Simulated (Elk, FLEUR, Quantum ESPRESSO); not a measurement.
One structure in several programs: TbAlCo4 (Cmmm, 6 atoms in the cell)

Self-consistent single point.

```
CELL_PARAMETERS angstrom
      2.45201    -4.29828     0.00000
      2.45201     4.29828     0.00000
      0.00000     0.00000     4.01030
ATOMIC_POSITIONS crystal
  Tb 0.00000 0.00000 0.00000
  Al 0.50000 0.50000 0.50000
  Co 0.66920 0.33080 0.00000
  Co 0.33080 0.66920 0.00000
  Co 0.50000 0.00000 0.50000
  Co 0.00000 0.50000 0.50000
```
Moments meant for the start (each program seeds them in its own way; μB, in the order of the atoms Tb Al Co Co Co Co): 6.0 0.0 3.0 3.0 3.0 3.0.

All programs got the same cell, k-point mesh and kind of occupations, and a start with the Tb and Co moments parallel (in Elk's words: spinpol = true; swidth = 0.00367493 Ha); potentials, basis and cutoffs are each program's usual ones.

| code | model | size of the net moment (μB/atom) | cutoff |
|---|---|---|---|
| Elk | PBEsol, all-electron FP-LAPW, Elk's shipped species files, default APW+lo basis | 0.35 | rgkmax 7 |
| FLEUR | PBEsol, all-electron FLAPW (FLEUR), scalar-relativistic valence | 1.67 | Kmax 3.8 1/bohr |
| Quantum ESPRESSO | PBEsol, SSSP 1.1.2 efficiency (PBE) pseudopotentials | 1.75 | 50 Ry |

The net moments differ, which can mean other magnetic states; other values may part for that reason too.

The spread over the programs that give each value: size of the net moment within 1.40 μB/atom.

The starting cell comes from a database of computed structures (which also holds hypothetical and non-ambient phases and stackings), without a prior relaxation at this level. On Elk's run: Spin-orbit coupling is off. The magnetic order is the one reached from the typed start; others were not searched systematically. With U or open f shells several self-consistent states can exist. The f electrons are in the valence without U or exact exchange, which can misplace them near the Fermi level. Spin-orbit terms, which matter for f shells, are left out. Values depend on the basis (sphere radii, cutoffs, local orbitals), which need not be converged.

**Question.** Why do the programs differ, and what cannot be compared?

**Answer.** They ended in different magnetic states. In Elk the Tb moment (about 6 μB) turned against the Co moments (about 1 μB each), so they largely cancel (ferrimagnetic order); in FLEUR and Quantum ESPRESSO Tb and Co stayed parallel and their moments add up. Heavy rare earths such as Tb usually couple antiparallel to cobalt, so the parallel order is probably a higher state kept from the start, not the ground state. Elk's net moment therefore can't be compared with the other two as a test of the programs. The smaller difference between FLEUR and Quantum ESPRESSO can come from the potentials and from what each basis and cutoff leave unconverged. The valence holds different numbers of electrons (FLEUR 82, Quantum ESPRESSO 90). The zero of total energies and Fermi levels follows the potentials and each program's conventions, so they are not compared here. Elk and FLEUR treat all electrons, but the usual bases taken here (sphere radii, linearisation, local orbitals, empty states) were not tested for convergence, so the values are no reference for the others. Site moments depend on each program's spheres or projections; the total moment of the cell does not.

Left out of this page: unnamed code (with a known weakness of the program).
